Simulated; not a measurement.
Consider the following.

```
Cs2AgBiBr6
1.0
    8.05607     0.00000     0.00000
    0.00000     8.05607     0.00000
    4.02804    -4.02804     5.78046
Bi Ag Cs Br
1 1 2 6
Direct
  0.00000   0.00000   0.00000
  0.50000   0.50000   0.00000
  0.75000   0.75000   0.50000
  0.25000   0.25000   0.50000
  0.25256   0.74744   0.00000
  0.25256   0.25256   0.00000
  0.74744   0.25256   0.00000
  0.74744   0.74744   0.00000
  0.75038   0.24962   0.49924
  0.24962   0.75038   0.50076
```

No spin polarisation.

The values are results of an electronic-structure code, PBE, PAW, cutoff 420 eV, no SOC, not measurements. Settings: 5×5×5 k-points, 0.05 eV Fermi–Dirac smearing.

Task: Predict the band gap, space group, gap character and smallest direct gap.

Result: The band gap comes out as 1.28 eV and the space group is I4/mmm (No. 139). The gap character is indirect, X → N and the smallest direct gap is 2.28 eV.

Spin-orbit coupling, missing from the scalar runs, can matter with Bi. The cells carry an imposed strain or load. Whether these cells are dynamically stable was not tested. The cell was made from Cs₂AgBiBr₆ (space group Fm-3m, No. 225) by this change: biaxial strain −0.75 %, plane normal [001], relaxed out of plane.
